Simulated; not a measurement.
This concerns the energy of the free Sb(0001) layer (cell A) over Sb (R-3m). Reaction: 2 Sb (R-3m) → cell A. Negative: the products are lower in energy. The value is per atom of the right-hand side.

Cell A: a layer of Sb (R-3m), 2 atoms, hexagonal cell of 4.32 Å (16.2 Å²), symmetry P-3m1 within 0.02 Å, 1.6 Å thick under 16 Å of vacuum, in-plane vectors held at the crystal's; planes from bottom to top: Sb × 2; all atoms within 0.5 Å of the crystal's sites, in a cell too small to show a reconstruction; spin state with PBE: run without spin, k-point mesh 8×8×1.
```xyz
2
Lattice="4.3238 0.0000 0.0000 -2.1619 3.7446 0.0000 0.0000 0.0000 17.4377" Properties=species:S:1:pos:R:3 pbc="T T T"
Sb     0.0000     0.0000     7.9385
Sb     0.0000     2.4964     9.4992
```

Reference: Sb (R-3m), 2 atoms in the cell, the relaxed perfect crystal repeated, atoms not moved again, k-point mesh 8×8×8 on the run's own vectors.

Plane-wave PAW calculations with the program, its PAW set soft_1, cutoff 420 eV, 500 eV for r2SCAN. The structures are at rest with PBE+D3(BJ), within the held lattices; other levels are single points on them. HSE06 runs on coarser k-point meshes, mended by the PBE difference between the two meshes. Neutral cells; Fermi-Dirac smearing of at most 0.05 eV in the solids, energies taken to zero width. The lattices are those relaxed with PBE+D3(BJ), so at other levels the solids can be strained, which adds to the spread. A dispersion term (D3(BJ), or D4 for r2SCAN) was computed beside these levels and is taken off wherever the name lacks it. Space groups of crystals are read within 0.01 Å. Nuclei at rest; no vibrational terms. Spin-orbit coupling is left out.

Problem. Give the value at the level PBE.

Solution. 104 meV/atom, for 2 Sb (R-3m) → cell A.

Problem. What do the other levels give, and how wide is the spread?

Solution. 
```csv
Level,value (meV/atom),less PBE
r2SCAN,121,17
r2SCAN+D4,226,122
HSE06,115,11
```

The levels shown span 122 meV/atom, from PBE (104) to r2SCAN+D4 (226).
